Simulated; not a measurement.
A structure of Ru 3C with intrinsic stacking, 8 layers (in a parent form that need not be the stable one) off equilibrium:

```yaml
crystal:
  lattice:
    - [2.69463, 0.00000, 0.00000]
    - [-1.34731, 2.33362, 0.00000]
    - [0.00000, 0.00000, 17.60123]
  atoms:
    - { symbol: Ru, position: [0.00000, 0.00000, 0.00000] }
    - { symbol: Ru, position: [0.33333, 0.66666, 0.12500] }
    - { symbol: Ru, position: [0.66667, 0.33333, 0.25000] }
    - { symbol: Ru, position: [0.00000, 0.00000, 0.37500] }
    - { symbol: Ru, position: [0.33333, 0.66666, 0.50000] }
    - { symbol: Ru, position: [0.66667, 0.33333, 0.62500] }
    - { symbol: Ru, position: [0.00000, 0.00000, 0.75000] }
    - { symbol: Ru, position: [0.33333, 0.66666, 0.87500] }
```

Method: PBE (plane waves to 420 eV, PAW). Scalar-relativistic, without spin–orbit coupling; the runs are not spin-polarised. Its k-point mesh 21×21×3, Fermi–Dirac width 0.05 eV.

### Question
What forces act on the atoms (eV/Å, in the order given), and what is the pressure?

### Answer
| atom | Fx | Fy | Fz |
|---|---|---|---|
| Ru1 | 0.000 | 0.000 | -0.432 |
| Ru2 | 0.000 | 0.000 | -0.344 |
| Ru3 | 0.000 | 0.000 | 0.117 |
| Ru4 | 0.000 | 0.000 | -0.025 |
| Ru5 | 0.000 | 0.000 | 0.025 |
| Ru6 | 0.000 | 0.000 | -0.117 |
| Ru7 | 0.000 | 0.000 | 0.344 |
| Ru8 | 0.000 | 0.000 | 0.432 |

Pressure: -0.33 GPa.
